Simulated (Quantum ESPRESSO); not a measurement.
Worked example: self-consistent single point of zincblende AlN (not the stable wurtzite phase; R3m with one atom displaced, 2 atoms in the cell) in Quantum ESPRESSO.

Level of theory: PBEsol, GBRV 1.5 ultrasoft (PBESOL) pseudopotentials (plane waves; Quantum ESPRESSO).

```xyz
2
Lattice="0.0000 2.2010 2.2010 2.2010 0.0000 2.2010 2.2010 2.2010 0.0000" Properties=species:S:1:pos:R:3 pbc="T T T"
Al     0.0289     0.0289     0.0289
N      1.1005     1.1005     1.1005
```

Reference input (self-consistent single point, DFT, PBEsol, plane waves, PseudoDojo standard norm-conserving (PBESOL) pseudopotentials): ecutwfc = 85 Ry; occupations = smearing; smearing = fd; degauss = 0.0036749 Ry; potentials = {Al: Al.upf, N: N.upf}; K_POINTS = automatic 7 7 7 0 0 0; conv_thr = 1e-09 Ry; mixing_beta = 0.5. This run's input differs from it in these lines:

```diff
@@ -12,3 +12,4 @@
    ntyp = 2
-   ecutwfc = 85
+   ecutwfc = 80
+   ecutrho = 400
    occupations = 'smearing'
@@ -22,4 +23,4 @@
 ATOMIC_SPECIES
-Al    26.9815  Al.upf
-N     14.0070  N.upf
+Al    26.9815  al_pbesol_v1.uspp.F.UPF
+N     14.0070  n_pbesol_v1.2.uspp.F.UPF
 ATOMIC_POSITIONS {crystal}
```

Output, abridged:

```
     Self-consistent Calculation

     iteration #  1     ecut=    80.00 Ry     beta= 0.50

     total energy              =     -26.79417308 Ry
     estimated scf accuracy    <       0.57175020 Ry

     iteration #  2     ecut=    80.00 Ry     beta= 0.50

     total energy              =     -26.95400763 Ry
     estimated scf accuracy    <       0.08397634 Ry

     iteration #  3     ecut=    80.00 Ry     beta= 0.50

     total energy              =     -26.96678265 Ry
     estimated scf accuracy    <       0.00399417 Ry

   [... 4 blocks of this kind left out ...]

     iteration #  8     ecut=    80.00 Ry     beta= 0.50

     total energy              =     -26.96716628 Ry
     estimated scf accuracy    <          9.1E-09 Ry

     iteration #  9     ecut=    80.00 Ry     beta= 0.50
     End of self-consistent calculation

     the Fermi energy is     8.6526 ev

!    total energy              =     -26.96716628 Ry
     estimated scf accuracy    <          2.7E-10 Ry
     smearing contrib. (-TS)   =      -0.00000000 Ry
     internal energy E=F+TS    =     -26.96716628 Ry

     convergence has been achieved in   9 iterations

     Forces acting on atoms (cartesian axes, Ry/au):

     atom    1 type  1   force =    -0.01743548   -0.01743548   -0.01743548
     atom    2 type  2   force =     0.01743548    0.01743548    0.01743548

     Total force =     0.042708     Total SCF correction =     0.000003

          total   stress  (Ry/bohr**3)                   (kbar)     P=      -26.22
  -0.00017821   0.00013767   0.00013767          -26.22       20.25       20.25
   0.00013767  -0.00017821   0.00013767           20.25      -26.22       20.25
   0.00013767   0.00013767  -0.00017821           20.25       20.25      -26.22

   JOB DONE.
```

The run converged in 9 iterations. Against the reference run the pressure goes from -3.02 to -2.62 GPa, the largest force moves little (0.785 to 0.776 eV/Å) and the gap on the mesh moves little (3.399 to 3.390 eV).

The starting cell has typed, rounded lattice constants, without a prior relaxation at this level. Its lattice was rescaled by up to half a per cent. One atom was moved a little off its site on purpose.
